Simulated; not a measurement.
Starting geometry of a relaxation of a model of amorphous B$_{60}$O$_{90}$, as a machine-learned potential (CHGNet) left it. It is a model cell: composition and starting density were chosen by hand, and all elements were melted together.

```yaml
crystal:
  lattice:
    - [12.32358, 0.00000, 0.00000]
    - [0.00000, 12.32358, 0.00000]
    - [0.00000, 0.00000, 12.32358]
  atoms:
    - { symbol: B, position: [0.16379, 0.77823, 0.25272] }
    - { symbol: B, position: [0.86045, 0.11571, 0.38041] }
    - { symbol: B, position: [0.38661, 0.94071, 0.61315] }
    - { symbol: B, position: [0.09516, 0.29053, 0.93808] }
    - { symbol: B, position: [0.84602, 0.52024, 0.42993] }
    - { symbol: B, position: [0.67857, 0.39049, 0.67571] }
    - { symbol: B, position: [0.59996, 0.84611, 0.24570] }
    - { symbol: B, position: [0.19849, 0.42899, 0.81798] }
    - { symbol: B, position: [0.41222, 0.24942, 0.08249] }
    - { symbol: B, position: [0.72223, 0.08604, 0.50677] }
    - { symbol: B, position: [0.04204, 0.15344, 0.47348] }
    - { symbol: B, position: [0.43119, 0.89919, 0.01078] }
    - { symbol: B, position: [0.72613, 0.31115, 0.06561] }
    - { symbol: B, position: [0.90799, 0.29244, 0.00353] }
    - { symbol: B, position: [0.17149, 0.42401, 0.30327] }
    - { symbol: B, position: [0.03566, 0.65467, 0.95377] }
    - { symbol: B, position: [0.73977, 0.58249, 0.59462] }
    - { symbol: B, position: [0.49918, 0.72389, 0.78494] }
    - { symbol: B, position: [0.17832, 0.96636, 0.19651] }
    - { symbol: B, position: [0.95313, 0.93227, 0.08176] }
    - { symbol: B, position: [0.86538, 0.95849, 0.78138] }
    - { symbol: B, position: [0.11394, 0.07929, 0.65684] }
    - { symbol: B, position: [0.33197, 0.42896, 0.08603] }
    - { symbol: B, position: [0.16900, 0.61251, 0.34691] }
    - { symbol: B, position: [0.49787, 0.54281, 0.13299] }
    - { symbol: B, position: [0.43323, 0.04724, 0.45571] }
    - { symbol: B, position: [0.19895, 0.93766, 0.54945] }
    - { symbol: B, position: [0.93062, 0.80997, 0.67725] }
    - { symbol: B, position: [0.84170, 0.59181, 0.24222] }
    - { symbol: B, position: [0.50110, 0.14369, 0.93094] }
    - { symbol: B, position: [0.24202, 0.01672, 0.38154] }
    - { symbol: B, position: [0.47298, 0.55687, 0.68149] }
    - { symbol: B, position: [0.87577, 0.13905, 0.85694] }
    - { symbol: B, position: [0.68455, 0.69657, 0.74573] }
    - { symbol: B, position: [0.86636, 0.66575, 0.06756] }
    - { symbol: B, position: [0.21154, 0.58829, 0.04233] }
    - { symbol: B, position: [0.92204, 0.38386, 0.55045] }
    - { symbol: B, position: [0.12409, 0.96034, 0.00410] }
    - { symbol: B, position: [0.98650, 0.65192, 0.77064] }
    - { symbol: B, position: [0.03925, 0.41784, 0.69952] }
    - { symbol: B, position: [0.12866, 0.09944, 0.86540] }
    - { symbol: B, position: [0.81053, 0.56066, 0.83172] }
    - { symbol: B, position: [0.31786, 0.50117, 0.40195] }
    - { symbol: B, position: [0.69090, 0.60847, 0.12212] }
    - { symbol: B, position: [0.46219, 0.22094, 0.74731] }
    - { symbol: B, position: [0.38066, 0.40121, 0.75699] }
    - { symbol: B, position: [0.80820, 0.93495, 0.59942] }
    - { symbol: B, position: [0.61052, 0.99509, 0.02835] }
    - { symbol: B, position: [0.95500, 0.10205, 0.20405] }
    - { symbol: B, position: [0.40334, 0.89809, 0.81428] }
    - { symbol: B, position: [0.60289, 0.22182, 0.60440] }
    - { symbol: B, position: [0.55498, 0.03975, 0.30109] }
    - { symbol: B, position: [0.30077, 0.75081, 0.09311] }
    - { symbol: B, position: [0.75998, 0.89904, 0.12358] }
    - { symbol: B, position: [0.91875, 0.26577, 0.70293] }
    - { symbol: B, position: [0.58957, 0.19787, 0.17535] }
    - { symbol: B, position: [0.51113, 0.66073, 0.29388] }
    - { symbol: B, position: [0.70474, 0.38963, 0.88027] }
    - { symbol: B, position: [0.47182, 0.58667, 0.47858] }
    - { symbol: B, position: [0.08214, 0.24412, 0.29266] }
    - { symbol: O, position: [0.87272, 0.20287, 0.94631] }
    - { symbol: O, position: [0.45252, 0.44727, 0.68448] }
    - { symbol: O, position: [0.55373, 0.74537, 0.23729] }
    - { symbol: O, position: [0.16661, 0.96126, 0.44446] }
    - { symbol: O, position: [0.67871, 0.25846, 0.15010] }
    - { symbol: O, position: [0.46167, 0.98701, 0.54489] }
    - { symbol: O, position: [0.48363, 0.61306, 0.77643] }
    - { symbol: O, position: [0.87331, 0.41581, 0.45754] }
    - { symbol: O, position: [0.39764, 0.95770, 0.72194] }
    - { symbol: O, position: [0.09354, 0.22192, 0.40200] }
    - { symbol: O, position: [0.17383, 0.35593, 0.89548] }
    - { symbol: O, position: [0.54527, 0.92799, 0.29733] }
    - { symbol: O, position: [0.49868, 0.22108, 0.64282] }
    - { symbol: O, position: [0.99204, 0.33215, 0.75554] }
    - { symbol: O, position: [0.27070, 0.41156, 0.35499] }
    - { symbol: O, position: [0.59174, 0.57703, 0.08440] }
    - { symbol: O, position: [0.53301, 0.91755, 0.05229] }
    - { symbol: O, position: [0.18729, 0.99483, 0.08939] }
    - { symbol: O, position: [0.11845, 0.87823, 0.23281] }
    - { symbol: O, position: [0.50935, 0.66188, 0.40526] }
    - { symbol: O, position: [0.86720, 0.09583, 0.27178] }
    - { symbol: O, position: [0.03613, 0.89210, 0.01892] }
    - { symbol: O, position: [0.23357, 0.02795, 0.27112] }
    - { symbol: O, position: [0.87078, 0.18096, 0.75316] }
    - { symbol: O, position: [0.28973, 0.66707, 0.02102] }
    - { symbol: O, position: [0.96060, 0.03852, 0.11415] }
    - { symbol: O, position: [0.12729, 0.46889, 0.74107] }
    - { symbol: O, position: [0.58658, 0.09273, 0.98283] }
    - { symbol: O, position: [0.40158, 0.94790, 0.91399] }
    - { symbol: O, position: [0.29714, 0.88820, 0.56871] }
    - { symbol: O, position: [0.41795, 0.19209, 0.98704] }
    - { symbol: O, position: [0.30381, 0.46553, 0.80579] }
    - { symbol: O, position: [0.94767, 0.10065, 0.44941] }
    - { symbol: O, position: [0.78133, 0.58520, 0.49256] }
    - { symbol: O, position: [0.60060, 0.76798, 0.76957] }
    - { symbol: O, position: [0.14034, 0.97242, 0.63805] }
    - { symbol: O, position: [0.50820, 0.15110, 0.82058] }
    - { symbol: O, position: [0.71705, 0.97119, 0.05013] }
    - { symbol: O, position: [0.76168, 0.14646, 0.42176] }
    - { symbol: O, position: [0.86714, 0.86867, 0.11086] }
    - { symbol: O, position: [0.41235, 0.78644, 0.81136] }
    - { symbol: O, position: [0.41756, 0.49332, 0.44968] }
    - { symbol: O, position: [0.49124, 0.61117, 0.58558] }
    - { symbol: O, position: [0.92976, 0.67991, 0.97824] }
    - { symbol: O, position: [0.25125, 0.74227, 0.19323] }
    - { symbol: O, position: [0.66050, 0.35770, 0.78216] }
    - { symbol: O, position: [0.92906, 0.86720, 0.77458] }
    - { symbol: O, position: [0.65204, 0.12625, 0.58095] }
    - { symbol: O, position: [0.12145, 0.52399, 0.29964] }
    - { symbol: O, position: [0.26425, 0.60063, 0.40514] }
    - { symbol: O, position: [0.36427, 0.83815, 0.07299] }
    - { symbol: O, position: [0.14690, 0.99540, 0.90032] }
    - { symbol: O, position: [0.11045, 0.18013, 0.93973] }
    - { symbol: O, position: [0.12396, 0.71398, 0.33312] }
    - { symbol: O, position: [0.72576, 0.48982, 0.65652] }
    - { symbol: O, position: [0.32652, 0.06799, 0.43201] }
    - { symbol: O, position: [0.23787, 0.48866, 0.08341] }
    - { symbol: O, position: [0.10396, 0.61173, 0.02925] }
    - { symbol: O, position: [0.89075, 0.28718, 0.59703] }
    - { symbol: O, position: [0.43322, 0.47500, 0.07478] }
    - { symbol: O, position: [0.32502, 0.31874, 0.09463] }
    - { symbol: O, position: [0.00154, 0.44703, 0.59835] }
    - { symbol: O, position: [0.66921, 0.33518, 0.97160] }
    - { symbol: O, position: [0.12108, 0.33923, 0.25367] }
    - { symbol: O, position: [0.06577, 0.67045, 0.84635] }
    - { symbol: O, position: [0.88160, 0.85127, 0.58563] }
    - { symbol: O, position: [0.83521, 0.33695, 0.07511] }
    - { symbol: O, position: [0.08784, 0.14878, 0.57457] }
    - { symbol: O, position: [0.75661, 0.97833, 0.51199] }
    - { symbol: O, position: [0.88675, 0.56122, 0.33676] }
    - { symbol: O, position: [0.60611, 0.09679, 0.22069] }
    - { symbol: O, position: [0.97888, 0.71003, 0.67538] }
    - { symbol: O, position: [0.65481, 0.32122, 0.59299] }
    - { symbol: O, position: [0.71238, 0.68129, 0.63881] }
    - { symbol: O, position: [0.03683, 0.17486, 0.21877] }
    - { symbol: O, position: [0.73476, 0.64258, 0.82738] }
    - { symbol: O, position: [0.91246, 0.56856, 0.78828] }
    - { symbol: O, position: [0.78322, 0.46748, 0.88747] }
    - { symbol: O, position: [0.00940, 0.33562, 0.99356] }
    - { symbol: O, position: [0.79035, 0.97896, 0.70137] }
    - { symbol: O, position: [0.73164, 0.57401, 0.22149] }
    - { symbol: O, position: [0.46907, 0.57292, 0.23750] }
    - { symbol: O, position: [0.48636, 0.23822, 0.16397] }
    - { symbol: O, position: [0.70465, 0.85585, 0.20873] }
    - { symbol: O, position: [0.87905, 0.02818, 0.86739] }
    - { symbol: O, position: [0.38128, 0.29197, 0.77750] }
    - { symbol: O, position: [0.12010, 0.12526, 0.75738] }
    - { symbol: O, position: [0.90943, 0.63625, 0.16585] }
    - { symbol: O, position: [0.75496, 0.66774, 0.05289] }
    - { symbol: O, position: [0.51067, 0.09194, 0.38844] }
```

Computed with PBE-D3(BJ), scalar-relativistic without spin-orbit coupling (plane waves to 420 eV, PAW). Sampling: the zone centre alone; Fermi-Dirac width 0.02 eV; no spin polarisation. The cell may change its volume and shape.

Cut-offs for bonds: B-B 1.97 Å, B-O 1.62 Å, O-O 1.58 Å. Two cations that share two anions don't count as bonded, nor two that share one unless they lie closer than B-B 1.80 Å.

What does the relaxation do?

The energy falls by 9 meV/atom in 44 steps, and the largest force component goes from 0.48 to 0.029 eV/Å. The run converged. The volume changes by +8.4 %, to 2028.2 Å³ (the energy change holds a step of up to some meV/atom where a fresh plane-wave basis is taken at the new cell). Stress components of up to 0.0 GPa stay. Mean coordination at one set of cut-offs (metal atoms count anions alone where O, N, F or Cl are present): B 3.00 to 3.00, O 2.00 to 2.00.

Which 6 atoms move most, and how (Å, apart from the cell's own change and a common shift)?


```json
[
 {"atom": "O130", "dx": "-0.57", "dy": "-1.37", "dz": "-0.65"},
 {"atom": "O128", "dx": "-0.85", "dy": "-0.84", "dz": "0.51"},
 {"atom": "O124", "dx": "-0.49", "dy": "0.03", "dz": "1.01"},
 {"atom": "B29", "dx": "-0.26", "dy": "-0.86", "dz": "-0.49"},
 {"atom": "O70", "dx": "-0.60", "dy": "-0.26", "dz": "0.77"},
 {"atom": "B5", "dx": "-0.21", "dy": "-0.86", "dz": "-0.45"}
]
```
